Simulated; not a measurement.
Worked calculations on one periodic cell of amorphous Si₃₀N₄₁Li₃: Si30N41Li3, 74 atoms, volume 816.2 Å³, made by a melt-quench on the CHGNet potential and relaxed with DFT. N atoms were pushed apart under 1.9 Å during the dynamics, to hinder bonds among them. It is a model cell: composition and starting density were chosen by hand, and all elements were melted together. Cycles of charging were run to anneal it. The numbers are results of PBE, scalar-relativistic without spin-orbit coupling (plane waves to 420 eV, PAW), not measurements. Sampling: a 2×2×2 Γ-centred mesh; Fermi-Dirac width 0.02 eV; no spin polarisation. Its volume was held where the quench left it, its shape was free, and it stands at a mean pressure of 2.6 GPa with stress components up to 2.6 GPa; the relaxation ran on the zone centre alone. Its density is the set one, 2.925 g/cm³. The cell is small and was quenched far faster than a real film, so it is one sample of the glass.

Question: Count formal charges (Si +4, N -3, Li +1). What does the count lead one to expect at the Fermi level, and what does the calculation give?

Answer: 30 × (+4) + 41 × (-3) + 3 × (+1) = 0. The charges balance, so the anion-derived valence states can be full and a gap can open. On this mesh the highest filled and lowest empty level lie 2.10 eV apart; localised defect or tail levels set that (at the zone centre the more localised edge state sits most on one N atom with neighbours Si 1.70 Å, Si 1.71 Å, Li 1.84 Å, Li 2.19 Å), and the nearest spread-out levels lie 2.9 eV apart.

Four energies for a hole at PBE on the zone centre alone (charged cells in a uniform background, spin-polarised): neutral at the neutral geometry -35487.337 eV; charged at the neutral geometry -35494.777 eV; charged and relaxed -35495.193 eV; neutral at the charged geometry -35486.777 eV.

Question: Find the two relaxation energies and their sum, the reorganisation energy.

Answer: On charging: -35494.777 − (-35495.193) = 0.416 eV. On discharging: -35486.777 − (-35487.337) = 0.560 eV. The sum is 0.976 eV. The carrier's level spreads over 4 of the 74 atoms' worth, so it counts as localised, most on one N atom with neighbours Si 1.70 Å, Si 1.71 Å, Li 1.84 Å, Li 2.19 Å (neutral geometry). The values are uncorrected: the image energy of a point charge in this cell, 2.84 × 14.40 / (2 × 9.3) = 2.2 eV before screening, is screened by electrons alone at the fixed geometry and by ions too after relaxing, and the carrier can be spread before it relaxes, so each term can be off by up to that value times 1/ε∞, some tenths of an eV. PBE's self-interaction favours spread-out carriers, so a hybrid can localise more.
